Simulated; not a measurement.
The parent structure is CdTe in the zinc blende structure (space group F-43m, No. 216).

```xyz
2
Lattice="0.0000 3.3090 3.3090 3.3090 0.0000 3.3090 3.3090 3.3090 0.0000" Properties=species:S:1:pos:R:3 pbc="T T T"
Cd     0.0000     0.0000     0.0000
Te     1.6545     1.6545     1.6545
```

Cartesian axes are those of the cell as printed.

The values are results of PBE/PAW, scalar-relativistic without spin-orbit coupling, not measurements.

Strains are applied to the cell and any free atomic positions relax; under biaxial strain the out-of-plane vector relaxes too.

One change was made to it. Results:

| quantity | base | after |
|---|---|---|
| pressure (mean of the normal stresses, compression positive) | 0.00 GPa | 0.37 GPa |
| volume per atom | 36.23 Å³ | 35.86 Å³ |
| energy relative to the base (free energy F) | 0 meV/atom | +1.0 meV/atom |

Question: Which of these changes matches the shifts?
A) biaxial strain −0.83 %, plane normal [111], relaxed out of plane
B) biaxial strain +2.50 %, plane normal [111], relaxed out of plane
C) biaxial strain −1.25 %, plane normal [111], relaxed out of plane

Answer: A, biaxial strain −0.83 %, plane normal [111], relaxed out of plane. For comparison, the energy relative to the base in the other runs: biaxial strain −1.25 %, plane normal [111], relaxed out of plane gives +2.4 meV/atom; biaxial strain +2.50 %, plane normal [111], relaxed out of plane gives +8.8 meV/atom.

Stability against distortions was not tested.
